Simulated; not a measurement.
Consider Pd in the fcc (Cu type) structure (space group Fm-3m, No. 225; relaxed with 0.1 eV smearing).

```
CELL_PARAMETERS angstrom
      0.00000     1.97275     1.97275
      1.97275     0.00000     1.97275
      1.97275     1.97275     0.00000
ATOMIC_POSITIONS crystal
  Pd 0.00000 0.00000 0.00000
```

Cartesian axes are those of the cell as printed.

Method: PBE (plane waves to 420 eV, PAW, no SOC).

Strains are applied to the cell and any free atomic positions relax.

One change was made to it. Results:

| quantity | base | after |
|---|---|---|
| pressure (mean of the normal stresses, compression positive) | 0.0 GPa | 3.6 GPa |
| energy relative to the base (free energy F) | 0 meV/atom | +4.0 meV/atom |
| shortest interatomic distance | 2.790 Å | 2.762 Å |

Which change produced these results?
(A) uniaxial strain ε_zz = +2.50 %
(B) uniaxial strain ε_zz = +1.50 %
(C) uniaxial strain ε_zz = −2.00 %
(D) uniaxial strain ε_zz = −1.50 %

C, uniaxial strain ε_zz = −2.00 %. For comparison, the energy relative to the base in the other runs: uniaxial strain ε_zz = +2.50 % gives +5.7 meV/atom; uniaxial strain ε_zz = +1.50 % gives +2.1 meV/atom; uniaxial strain ε_zz = −1.50 % gives +2.2 meV/atom.

No phonon test of stability was made. All final runs are without spin polarisation. Pd lies near a magnetic instability that expansion can trigger; it was not tested.

The program is a first-principles code.
